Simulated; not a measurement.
A self-consistent single point of the (001) slab of Zn2SeS (cut from a parent of space group no. 115; 8 atoms in the cell) with the program.

Method: PBEsol, default PAW files made with PBE (plane waves).

The change in words: vacuum of 6 angstrom (first run: 14 Å); efield.axis: default → 3; efield.dipole_correction: default → true. Reference geometry:
```yaml
crystal:
  lattice:
    - [3.92102, 0.00000, 0.00000]
    - [0.00000, 3.92102, 0.00000]
    - [0.00000, 0.00000, 23.76499]
  atoms:
    - { symbol: Zn, position: [0.50000, 0.00000, 0.41717] }
    - { symbol: Zn, position: [0.00000, 0.50000, 0.29455] }
    - { symbol: Se, position: [0.00000, 0.00000, 0.35586] }
    - { symbol: S, position: [0.50000, 0.50000, 0.47239] }
    - { symbol: Zn, position: [0.50000, 0.00000, 0.65023] }
    - { symbol: Zn, position: [0.00000, 0.50000, 0.52761] }
    - { symbol: Se, position: [0.00000, 0.00000, 0.58892] }
    - { symbol: S, position: [0.50000, 0.50000, 0.70545] }
```

Reference input (self-consistent single point, DFT, PBEsol, plane waves, default PAW files made with PBE): basis.ecutwfc = 420 eV; kpoints.mp_grid.grid = 5 5 1; hamiltonian.xc = pbesol; hamiltonian.pseudopotentials = {kind: paw} (the program's default PAW files); scf.occupations.method = fermi_dirac; scf.occupations.width = 0.05 eV. This run's input differs from it in these lines:

Input:
```diff
@@ -5,12 +5,12 @@
     - [0.000000, 3.921018, 0.000000]
-    - [0.000000, 0.000000, 23.764987]
+    - [0.000000, 0.000000, 15.764986]
   atoms:
-    - { symbol: Zn, position: [0.500000, 0.000000, 0.417168] }
-    - { symbol: Zn, position: [0.000000, 0.500000, 0.294551] }
-    - { symbol: Se, position: [0.000000, 0.000000, 0.355859] }
-    - { symbol: S, position: [0.500000, 0.500000, 0.472388] }
-    - { symbol: Zn, position: [0.500000, 0.000000, 0.650230] }
-    - { symbol: Zn, position: [0.000000, 0.500000, 0.527612] }
-    - { symbol: Se, position: [0.000000, 0.000000, 0.588920] }
-    - { symbol: S, position: [0.500000, 0.500000, 0.705449] }
+    - { symbol: Zn, position: [0.500000, 0.000000, 0.375135] }
+    - { symbol: Zn, position: [0.000000, 0.500000, 0.190295] }
+    - { symbol: Se, position: [0.000000, 0.000000, 0.282714] }
+    - { symbol: S, position: [0.500000, 0.500000, 0.458376] }
+    - { symbol: Zn, position: [0.500000, 0.000000, 0.726465] }
+    - { symbol: Zn, position: [0.000000, 0.500000, 0.541624] }
+    - { symbol: Se, position: [0.000000, 0.000000, 0.634043] }
+    - { symbol: S, position: [0.500000, 0.500000, 0.809705] }
 basis:
@@ -22,2 +22,5 @@
   pseudopotentials: { kind: paw }
+efield:
+  axis: 3
+  dipole_correction: true
 scf:
@@ -27,3 +30,2 @@
   eigenvalues: true
-  stress: true
```

Output, abridged:

```
SCF iter   1: F=—  HF=-25743.891177 eV  |F-HF|=—  |Δ(HF+E_count)|=         —  Δρ=1.63e-2  dr2=9.03e0  ethr=1.77e-3  p=-0.322 e·Å  D=-2.40e-1 V/Å  ΔV_dip=3.79 eV  dr2_dipole=1.83e1  V_vac-E_F(+/−)=7.02/3.24 eV  ⟨swp⟩=8.1  Hψ=2247  notcnv=0  defer=9
all-band conjugate gradients solve this SCF's bands
efield: sawtooth ramp at fractional position 0.9500 (placed from the atoms, in the widest stretch of the axis that holds none …
   [... lines left out ...]
WARN: efield: at this solve's end the planar-averaged density reaches 3.36e-2 e/Å³ inside the ramp window [0.8866, 0.1134] (bound 1e-5 e/Å³) …
SCF 1 converged in 14 iterations: F = -25743.655867 eV  dr2 = 7.04e-8
the forces of this run sum to 6.174e-2 eV/Å along one axis, over √8 times 1.000e-2 eV/Å (the walk's relax.f_tol, or that key's default on a run that moves no …
Free energy (F): -25743.655867 eV
Internal energy: -25743.592052 eV  (E = F + TS)
E sigma→0 (E₀):  -25743.623959 eV
Entropy (-TS):   -0.063815 eV (-7.977 meV/atom)
Fermi energy:    3.021928 eV
Dipole field:    D = -0.203232 V/Å  (p = -0.272221 e·Å, saw-weighted, corrected)
Work function:   Φ+ = withheld (plateau slope 2.5e0 eV/Å)   Φ− = withheld (plateau slope 1.9e0 eV/Å)
Levels:          The Fermi level and band energies are counted from a zero that moves with the ramp; work functions are not
   [... lines left out ...]
  atom   2  Zn     0.00000000     0.00000000     0.18157635
  atom   3  Se     0.00000000     0.00000000    -0.32542554
  atom   4  S      0.00000000     0.00000000    -0.42051412
  atom   5  Zn     0.00000000     0.00000000     0.90194234
  atom   6  Zn     0.00000000     0.00000000     0.42999732
  atom   7  Se     0.00000000     0.00000000    -0.51878259
  atom   8  S      0.00000000     0.00000000    -0.73089943
```

The run converged in 14 iterations. Against the reference run the free energy rises by 4.6 meV/atom and the largest force goes from 0.881 to 0.902 eV/Å. These shifts aren't a clean effect of the dipole correction: 6 Å of vacuum is too thin for it here, so the slab's density reaches into the sawtooth ramp, the forces no longer sum to zero and no work function can be read.

The starting cell comes from a database of computed structures (which also holds hypothetical and non-ambient phases and stackings), without a prior relaxation at this level. The slab is cut from that crystal, and its faces are unrelaxed. Its lattice was rescaled by up to half a per cent. Spin polarisation is off, though cut faces can carry moments; the slab has next to no gap on this k-mesh (0.014 eV, less than the smearing width).
